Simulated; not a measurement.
Input and output of a self-consistent single point for the (001) slab of CdI2 (cut from a parent of space group no. 164; 3 atoms in the cell).

Computed with PBE (plane waves, PAW).

The change in words: vacuum of 3 angstrom (first run: 12 Å). Reference geometry:
```xyz
3
Lattice="4.2507 0.0000 0.0000 -2.1253 3.6812 0.0000 0.0000 0.0000 15.4443" Properties=species:S:1:pos:R:3 pbc="T T T"
Cd     0.0000     0.0000     7.7222
I      0.0000     2.4541     9.4443
I      2.1253     1.2271     6.0000
```

Reference input (self-consistent single point, DFT, PBE, plane waves, default PAW files): basis.ecutwfc = 420 eV; kpoints.mp_grid.grid = 7 7 1; hamiltonian.xc = pbe; hamiltonian.pseudopotentials = {kind: paw} (the program's default PAW files); scf.occupations.method = gaussian; scf.occupations.width = 0.2 eV; efield.axis = 3; efield.dipole_correction = true. This run's input differs from it in these lines:

Input:
```diff
@@ -4,7 +4,7 @@
     - [-2.125337, 3.681192, 0.000000]
-    - [0.000000, 0.000000, 15.444300]
+    - [0.000000, 0.000000, 6.444295]
   atoms:
-    - { symbol: Cd, position_ang: [0.000000, 0.000000, 7.722196] }
-    - { symbol: I, position_ang: [-0.000002, 2.454129, 9.444298] }
-    - { symbol: I, position_ang: [2.125340, 1.227063, 6.000002] }
+    - { symbol: Cd, position_ang: [0.000000, 0.000000, 3.222193] }
+    - { symbol: I, position_ang: [-0.000002, 2.454129, 4.944295] }
+    - { symbol: I, position_ang: [2.125340, 1.227063, 1.500000] }
 basis:
```

Output (repeated stretches shortened):

```
SCF iter   1: F=—  HF=-23282.036748 eV  |F-HF|=—  |Δ(HF+E_count)|=         —  Δρ=1.02e-3  dr2=1.62e-3  ethr=1.77e-3  p=0.000 e·Å  D=9.16e-5 V/Å  ΔV_dip=-0.00 eV  dr2_dipole=5.13e-8  V_vac-E_F(+/−)=-0.64/-0.11 eV  ⟨swp⟩=7.2  Hψ=1156  notcnv=0
all-band conjugate gradients solve this SCF's bands
efield: sawtooth ramp at fractional position 0.9500 (placed from the atoms, in the widest stretch of the axis that holds none …
   [... lines left out ...]
WARN: efield: at this solve's end the planar-averaged density reaches 8.88e-1 e/Å³ inside the ramp window [0.7948, 0.2052] (bound 1e-5 e/Å³) …
SCF 1 converged in 7 iterations: F = -23282.037453 eV  dr2 = 7.14e-8
Free energy (F): -23282.037453 eV
Internal energy: -23282.037453 eV  (E = F + TS)
E sigma→0 (E₀):  -23282.037453 eV
Fermi energy:    8.343917 eV
Dipole field:    D = -0.000470 V/Å  (p = -0.000262 e·Å, saw-weighted, corrected)
Work function:   Φ+ = withheld (plateau slope 8.5e0 eV/Å)   Φ− = withheld (plateau slope 8.5e0 eV/Å)
Levels:          The Fermi level and band energies are counted from a zero that moves with the ramp; work functions are not
Vacuum region:   at the solve's end the planar-averaged density reaches 8.88e-1 e/Å³ inside the ramp window [0.7948, 0.2052] (bound 1e-5 e/Å³)
--- Forces (eV/Å), atoms counted from 1 ---
  atom   1  Cd    -0.00000000     0.00000000    -0.00055123
  atom   2  I     -0.00000000     0.00000000    -0.09605143
  atom   3  I      0.00000000    -0.00000000     0.09980678
```

The run converged in 7 iterations. Against the reference run the free energy drops by 4.5 meV/atom, the largest force goes from 0.147 to 0.100 eV/Å and the gap on the mesh goes from 2.568 to 2.209 eV. The forces on the iodine atoms also change sign. At 3 Å there is no real vacuum: the periodic images overlap and interact, so this is a stacked crystal rather than an isolated slab, the dipole correction's ramp lies inside the density, and the single k-point across the layers no longer suffices for a converged gap.

The starting cell comes from a database of computed structures (which also holds hypothetical and non-ambient phases and stackings), without a prior relaxation at this level. The slab is cut from that crystal, and its faces are unrelaxed. Its lattice was rescaled in the plane by a random factor within 2.5 % of one. Spin-orbit coupling is off. Spin polarisation is off, which suits this closed-shell layer, cut between the crystal's weakly bound sheets.
